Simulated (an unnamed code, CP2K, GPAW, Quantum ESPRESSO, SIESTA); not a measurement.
**One structure in several programs: Rb (Im-3m, 1 atom in the cell)**

Relaxation of cell and atoms.

```xyz
1
Lattice="-2.7826 2.7826 2.7826 2.7826 -2.7826 2.7826 2.7826 2.7826 -2.7826" Properties=species:S:1:pos:R:3 pbc="T T T"
Rb     0.0000     0.0000     0.0000
```

Shared settings, as the unnamed code writes them: kpoints.mp_grid.grid = 11 11 11; scf.occupations.method = gaussian; scf.occupations.width = 0.02 Ry. Potentials and cutoffs stand in the table.

| code | model | final volume (Å³/atom) | cutoff |
|---|---|---|---|
| unnamed code | PBE, PAW files | 90.95 | 30.9 Ry |
| CP2K | PBE, GPW, DZVP-MOLOPT-SR-GTH basis, GTH-PBE potentials (GTH_POTENTIALS) | 93.51 | grid 500 Ry |
| GPAW | PBE, GPAW PAW datasets PBE (gpaw-data 1.0.1) | 90.67 | 600 eV |
| SIESTA | GGA PBE, numerical atomic orbitals DZP, PseudoDojo PBE standard norm-conserving potentials (rewritten from UPF to PSML) | 93.81 | grid 350 Ry |
| Quantum ESPRESSO | PBE, PSlibrary PAW (PBE) pseudopotentials | 90.40 | 40 Ry |

The spread over the programs that give each value: final volume within 3.41 Å³/atom. Rb is very soft, and the relaxations stopped at small leftover stresses: about 0.01 GPa in the unnamed code and GPAW, 0.02 GPa in Quantum ESPRESSO and 0.03 GPa in CP2K, with a threshold of 0.05 GPa in SIESTA. These alone can shift the volume by as much as the three plane-wave programs differ, so their order means nothing here.

CP2K and SIESTA use small atom-centred bases, whose incompleteness enters pressures, forces and empty levels differently from a plane-wave cutoff. The programs treat the finite-basis stress differently while the cell relaxes: the unnamed code adds an estimate of it.

The starting cell has typed, rounded lattice constants, without a prior relaxation at this level. Its lattice was rescaled by a random factor within 2.5 % of one.

Left out of this page: ABINIT (with a known weakness of the program).

Keys are those of the unnamed code.
